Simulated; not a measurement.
Zinc-blende AlN (metastable; the stable phase is wurtzite) under load, which lowers its space group to I-4m2, r2SCAN with spin-orbit coupling, rigid bands. Condition of this run: uniaxial stress along [001] of 22.5 GPa (compression positive) (the target of the relaxation). Band gap 3.98 eV, N_c = 9.32e18 cm⁻³ and N_v = 2.40e19 cm⁻³ at 300 K, conductivity masses along z (a = (0.00, 2.42, 1.61) Å; b = (2.42, 0.00, 1.61) Å; c = (2.42, 2.42, 0.00) Å) of 0.280 mₑ (electrons) and 0.318 mₑ (holes). Take k_BT = 0.02585 eV.

### Question
What thermal injection velocity √(2k_BT/πm) limits a ballistic channel along the direction named?

### Answer
1.02e7 cm/s for electrons and 9.54e6 cm/s for holes, a ratio of √(m_h/m_e) = 1.07, for dilute carriers.

### Question
A film of it is 2 nm thick, with its normal along the direction named. Estimate the confinement energies in an infinite well.

### Answer
ħ²π²/(2m t²) = 0.376 eV·nm²/(m/mₑ × t²) gives 336 meV for electrons and 296 meV for holes, so the gap would widen to about 4.61 eV. Finite barriers and nonparabolic bands lower this, and with several valleys or bands the heaviest mass along the normal sets the lowest level, not this average.

### Question
Find the intrinsic carrier density and the intrinsic Fermi level.

### Answer
n_i = √(N_c N_v) exp(−E_g/2k_BT) = 1.50e19 × exp(−76.98) = 5.5e-15 cm⁻³. The level lies (k_BT/2) ln(N_v/N_c) = 12 meV from mid-gap (positive towards the conduction band). Each 0.1 eV added to the gap lowers n_i by a factor of 6.9.

Rigid bands with the computed gap; masses take one relaxation time for all states. Geometry: cell and atoms relaxed with PBEsol.
